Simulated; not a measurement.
Starting geometry of a relaxation of a model of amorphous Ga$_{24}$O$_{37}$Mg, as a machine-learned potential (CHGNet) left it. It is a model cell: composition and starting density were chosen by hand, and all elements were melted together.

```
Ga24MgO37
1.0
    9.16236     0.00000     0.00000
    0.00000     9.16236     0.00000
    0.00000     0.00000     9.16236
Ga O Mg
24 37 1
Direct
  0.12556   0.20219   0.21060
  0.52133   0.32319   0.57238
  0.14654   0.24188   0.56145
  0.00661   0.65461   0.50408
  0.99108   0.98677   0.62267
  0.23985   0.55938   0.24858
  0.15750   0.68491   0.91024
  0.93014   0.46069   0.78630
  0.03583   0.02813   0.96993
  0.81499   0.19624   0.40031
  0.72305   0.52622   0.34555
  0.27601   0.52190   0.62689
  0.75900   0.13527   0.78355
  0.08621   0.88336   0.26922
  0.48472   0.79128   0.33014
  0.59807   0.97671   0.54638
  0.37135   0.97230   0.04969
  0.65140   0.64641   0.65297
  0.48520   0.60226   0.98605
  0.72751   0.99389   0.16522
  0.65986   0.84251   0.89882
  0.32407   0.32479   0.99971
  0.70475   0.33141   0.04844
  0.89236   0.64948   0.11809
  0.58078   0.15018   0.66007
  0.29431   0.53116   0.93069
  0.42185   0.88736   0.50600
  0.91710   0.97926   0.81307
  0.06899   0.22137   0.01734
  0.51779   0.39499   0.01372
  0.51636   0.94352   0.19692
  0.25205   0.36626   0.19177
  0.01981   0.85767   0.46595
  0.80002   0.32214   0.86289
  0.65337   0.63166   0.86421
  0.10960   0.70256   0.16285
  0.95048   0.98035   0.15684
  0.10311   0.39869   0.68892
  0.67413   0.04508   0.95027
  0.87517   0.15660   0.60230
  0.32703   0.32540   0.52058
  0.97747   0.59299   0.93471
  0.74890   0.50217   0.14621
  0.02832   0.23277   0.38488
  0.23285   0.02073   0.22576
  0.18388   0.88967   0.93705
  0.44888   0.82132   0.91686
  0.35133   0.13869   0.93964
  0.75353   0.79822   0.08636
  0.75747   0.20039   0.19229
  0.61960   0.67254   0.43723
  0.19308   0.58600   0.44396
  0.90883   0.60619   0.33349
  0.67788   0.85080   0.68567
  0.19263   0.70095   0.70294
  0.85816   0.58077   0.63279
  0.72554   0.00783   0.39167
  0.68069   0.35339   0.44467
  0.17803   0.06023   0.64204
  0.41790   0.64673   0.19729
  0.48592   0.51035   0.65447
  0.30835   0.89616   0.71511
```

Computed with PBE, scalar-relativistic without spin-orbit coupling (plane waves to 420 eV, PAW). Sampling: the zone centre alone; Fermi-Dirac width 0.02 eV; no spin polarisation. The cell may change its shape at fixed volume.

Bonds are counted up to Ga-Ga 2.68 Å, Ga-O 2.54 Å, Ga-Mg 2.94 Å, O-O 1.58 Å, O-Mg 2.48 Å, Mg-Mg 3.19 Å. Two cations that share two anions don't count as bonded, nor two that share one unless they lie closer than Ga-Ga 2.61 Å, Ga-Mg 2.86 Å, Mg-Mg 3.10 Å.

**Question.** What does the relaxation do?

**Answer.** The energy falls by 12 meV/atom in 17 steps, and the largest force component goes from 0.29 to 0.027 eV/Å. The run converged. Stress components of up to 0.4 GPa stay. Mean coordination at one set of cut-offs (metal atoms count anions alone where O, N, F or Cl are present): Ga 4.54 to 4.58, O 3.08 to 3.08, Mg 5.00 to 4.00.

**Question.** Which 6 atoms move most, and how (Å, apart from the cell's own change and a common shift)?

**Answer.** 
| atom | dx | dy | dz |
|---|---|---|---|
| O26 | -0.03 | 0.07 | 0.42 |
| O53 | -0.06 | -0.33 | -0.17 |
| O43 | -0.28 | 0.17 | -0.12 |
| Ga4 | -0.16 | -0.19 | -0.21 |
| O47 | 0.11 | -0.04 | 0.22 |
| O55 | 0.21 | -0.03 | 0.08 |
